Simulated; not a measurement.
MoS2: stacking variants

Take MoS2 in the 2H-MoS2 type structure (space group P6_3/mmc, No. 194; a = 3.173 Å, c = 12.437 Å) as the base.

Each stacking is fully relaxed; shifts are in units of the in-plane vectors.

Levels (PAW): r2SCAN+rVV10 (500 eV, spin-orbit coupling left out); HSE06 (420 eV, without spin-orbit coupling).

Band gaps by level, all at the geometries relaxed with r2SCAN+rVV10:

```tsv
case	r2SCAN+rVV10	HSE06
base	1.01 eV	1.47 eV
two layers a cell, second turned by 180° and shifted by [2/3, 2/3], start P6_3/mmc	1.04 eV	?
two layers a cell, second turned by 180° and shifted by [0, 0], start P6_3/mmc	1.01 eV	1.47 eV
one layer a cell, next layer shifted by [1/3, 1/3], start R3m	1.02 eV	?
two layers a cell, second shifted by [1/3, 1/3], start P-6m2	1.00 eV	?
two layers a cell, second turned by 180° and shifted by [1/3, 1/3], start P6_3/mmc	1.33 eV	?
one layer a cell, next layer shifted by [0, 0], start P-6m2	1.34 eV	1.76 eV
```

### Question
What belongs in the blanks?

### Answer

- two layers a cell, second turned by 180° and shifted by [2/3, 2/3], start P6_3/mmc, HSE06: 1.44 eV
- one layer a cell, next layer shifted by [1/3, 1/3], start R3m, HSE06: 1.42 eV
- two layers a cell, second shifted by [1/3, 1/3], start P-6m2, HSE06: 1.40 eV
- two layers a cell, second turned by 180° and shifted by [1/3, 1/3], start P6_3/mmc, HSE06: 1.75 eV

The other levels were not relaxed again; they use the same geometry. The hybrid gap comes from the SCF mesh plus the semilocal run's edge points and a few special points and is an upper bound. Relaxations can't break the symmetry they start with, and stability was not tested.
